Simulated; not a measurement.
## Fault energy of cubic GaAs on sliding a {111} shuffle plane along <110>

Cell of 6 layers at fixed height, atoms free along the normal alone. Materials are held in the type named, stable or not.

These are PBE (plane waves to 420 eV, PAW) values and carry that method's errors. Scalar-relativistic, without spin–orbit coupling; PBE gaps are too small against experiment.

| slide (a/2<110>) | γ (mJ/m²) |
|---|---|
| 0.1 | 68 |
| 0.2 | 270 |
| 0.3 | 591 |
| 0.4 | 956 |
